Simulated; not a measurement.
Most stable of the computed structures of the (113) surface of germanium against the chemical potentials. Δμ(H) counts from half an H2 molecule at 0 K. Candidates: 1 pair of surface atoms bonded, H on 3 of 4 dangling bonds, none on a paired Ge at depth 0.0 Å [spin, 0.9 μB a cell]; unpaired: 0 pairs of surface atoms bonded, H on every dangling bond; 1 pair of surface atoms bonded, no caps [spin start, no net moment]; 1 pair of surface atoms bonded, H on every dangling bond; unpaired: 0 pairs of surface atoms bonded, no caps (1 Ge–Ge bonds formed); 1 pair of surface atoms bonded, H on 3 of 4 dangling bonds, none on a one-bond Ge at depth 0.4 Å [spin, 1.0 μB a cell]; 1 pair of surface atoms bonded, H on both atoms of one pair (paired Ge at depth 0.0 Å) alone; 1 pair of surface atoms bonded, H on all but both atoms of one pair (paired Ge at depth 0.0 Å). Reservoirs: Ge: germanium. These are constructed structures in small cells; real faces may alloy, dewet or reconstruct in larger ones, and not all known structures of the face are among them. Slabs of about 14 Å with all that they carry, Fermi-Dirac smearing of 0.025 eV. Bottom of the slabs: the same for all candidates, 1 pair of surface atoms bonded, H on every dangling bond, free. Relaxed from the named starts with such symmetry as they have, on meshes of like density; energies extrapolated to zero smearing; no spin-orbit coupling, no U. Spin-polarised runs, if any, are marked in brackets, and their order is one that fits the cell; the others ran without spin.

Calculation: PBE (plane waves to 420 eV, PAW).

```
Δμ(H) (eV)                         lowest structure
----------  ---------------------------------------
-2.0        1 pair of surface atoms bonded, no caps
-1.5        1 pair of surface atoms bonded, no caps
-1.0        1 pair of surface atoms bonded, no caps
-0.5        1 pair of surface atoms bonded, no caps
0.0                                             [?]
```

Task: One entry is withheld; supply it.

Result: 
- 0.0, lowest structure: 1 pair of surface atoms bonded, H on every dangling bond
